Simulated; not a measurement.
Start of a relaxation of (B,Al)N alloy cell Al17B19N36 (wurtzite start), prepared with a machine-learned potential:

```xyz
72
Lattice="8.6065 -0.0137 -0.0756 -4.3152 7.5414 0.0441 -0.0819 0.0085 9.1862" Properties=species:S:1:pos:R:3 pbc="T T T"
Al     0.0260     1.7173    -0.2561
B     -0.0853     1.6391     4.0800
Al    -1.5395     4.0919    -0.0533
B     -1.3070     3.7174     4.6277
Al    -2.8096     6.6581     0.0303
B     -2.9143     6.9247     4.7148
B      3.0242     1.6864    -0.1009
Al     2.8301     1.6470     4.6391
B      1.1472     4.2428     0.0235
Al     1.2727     4.1048     4.6459
Al    -0.1108     6.7556     0.0107
B     -0.1290     6.9423     4.5987
B      5.6344     1.5555    -0.0711
Al     5.7505     1.7440     4.5219
B      4.3088     3.9786    -0.0152
Al     4.3605     4.1811     4.6406
Al     2.8196     6.6716     0.0501
Al     2.8260     6.8198     4.5820
Al     1.4239     0.9268     2.1858
B      1.4296     0.9233     6.9711
B     -0.2379     3.2272     2.1593
B      0.0653     3.2659     6.8844
B     -1.4703     6.4399     2.6286
Al    -1.4510     5.8296     6.5710
B      4.3691     0.8118     2.1467
B      4.1887     0.9453     6.8819
Al     2.8944     3.3063     2.0440
B      2.7563     3.2151     7.0884
Al     1.2504     5.8117     2.3559
Al     1.3378     5.8618     6.8643
B      7.0482     0.8494     2.0866
B      7.2833     0.8351     7.0047
B      5.9045     3.6792     2.3144
B      5.1677     3.0050     7.0715
Al     4.3865     5.8173     2.3470
Al     4.2943     5.8454     6.9051
N     -0.2018     1.6887     1.6581
N     -0.0282     1.6514     6.7569
N     -1.4634     3.9610     1.7636
N     -1.0660     4.0510     6.0046
N     -2.7135     6.6692     1.8726
N     -2.9281     6.9759     6.3011
N      3.0593     1.5610     1.5232
N      2.7720     1.7142     6.4969
N      1.1700     4.0445     1.5927
N      1.4826     3.9570     6.4852
N     -0.2266     6.7714     1.8715
N     -0.0482     7.0216     6.2215
N      5.6901     1.2977     1.4872
N      5.4552     1.7698     6.3563
N      4.5680     4.0608     1.6586
N      4.2019     3.9918     6.4790
N      2.8460     6.7403     1.8993
N      2.8321     6.9534     6.4496
N      1.1934     0.9130     4.0688
N      1.5945     0.8907     8.5861
N     -0.1209     3.1354     3.8385
N      0.0074     3.4938     8.4786
N     -1.5219     6.4017     4.1119
N     -1.5359     5.7844     8.4424
N      4.3306     0.8452     3.8105
N      4.2247     0.9414     8.4784
N      2.8415     3.3863     3.9268
N      2.9112     3.2382     8.6892
N      1.1738     5.9402     4.2204
N      1.2796     5.6850     8.7436
N      7.2395     0.9500     3.7581
N      6.8951     0.8765     8.4772
N      5.9471     3.5208     3.8714
N      5.4617     3.1412     8.5527
N      4.4417     5.9756     4.2018
N      4.2126     5.6098     8.7539
```

All values below come from PBE (plane waves to 420 eV, PAW). No spin–orbit coupling. Its k-point mesh 2×2×2, Fermi–Dirac width 0.01 eV.

Held fixed: nothing of the cell; free forces relaxed under 0.03 eV/Å.

What does it relax into, and how much energy is released?

The energy falls by 1.399 eV, and the end has space group P1.

```xyz
72
Lattice="8.6103 0.0297 -0.1128 -4.2793 7.5240 0.0342 -0.1221 -0.0266 9.1408" Properties=species:S:1:pos:R:3 pbc="T T T"
Al    -0.0246     1.6893    -0.1809
B     -0.0077     1.6462     4.5773
Al    -1.4385     4.0660    -0.0793
B     -1.3089     3.7089     4.5505
Al    -2.7758     6.6527    -0.0298
B     -2.8939     6.9134     4.6521
B      2.9438     1.6824    -0.0768
Al     2.8239     1.7152     4.5682
B      1.3455     4.1073    -0.0671
Al     1.3031     4.1437     4.5442
Al    -0.0603     6.6931    -0.0254
B     -0.0925     6.9200     4.5480
B      5.6138     1.6630    -0.0242
Al     5.7672     1.7333     4.4832
B      4.3312     4.0791    -0.0209
Al     4.4226     4.1776     4.5389
Al     2.8511     6.6523    -0.0016
Al     2.8425     6.8139     4.4950
Al     1.3884     0.8997     2.2389
B      1.4092     0.9389     6.8100
B     -0.2055     3.1762     2.2174
B      0.1108     3.2654     6.7304
B     -1.4328     6.3931     2.5665
Al    -1.4760     5.8131     6.5273
B      4.3080     0.8656     2.1972
B      4.1059     0.8951     6.8817
Al     2.8858     3.3264     2.0296
B      2.7714     3.2356     6.9733
Al     1.2799     5.8167     2.2726
Al     1.3039     5.8267     6.7766
B      7.1476     0.9103     2.2109
B      6.7042     0.7991     6.9549
B      5.8711     3.3215     2.1445
B      5.2291     3.0273     7.0389
Al     4.4328     5.8276     2.2613
Al     4.2602     5.8851     6.7668
N     -0.2137     1.6510     1.7000
N      0.1325     1.7737     6.2181
N     -1.4570     3.8544     1.7348
N     -1.0971     4.0564     5.9642
N     -2.6764     6.6497     1.8130
N     -2.9306     6.9574     6.2280
N      3.0098     1.5759     1.5183
N      2.8310     1.7161     6.4431
N      1.1855     4.0180     1.5454
N      1.5407     3.9855     6.3749
N     -0.1706     6.8481     1.8328
N     -0.0744     7.0164     6.1816
N      5.6962     1.6042     1.6304
N      5.5693     1.7053     6.3873
N      4.5291     4.0754     1.5531
N      4.2441     3.9438     6.3955
N      2.8637     6.8366     1.8541
N      2.7487     6.9694     6.3922
N      1.2396     0.8704     4.0849
N      1.4790     0.8823     8.4358
N     -0.1074     3.1576     3.8381
N      0.0376     3.3667     8.3243
N     -1.4734     6.3623     4.0266
N     -1.5412     5.7186     8.3842
N      4.3056     0.8517     3.8099
N      4.1570     0.9391     8.4908
N      2.8744     3.4412     3.8703
N      2.7742     3.2748     8.6090
N      1.1736     5.9681     4.1551
N      1.2864     5.6115     8.6620
N      7.2952     0.9862     3.8271
N      6.7774     0.8913     8.4411
N      5.9582     3.4571     3.7892
N      5.3996     3.1483     8.4965
N      4.4829     5.9746     4.1472
N      4.2063     5.6128     8.6268
```
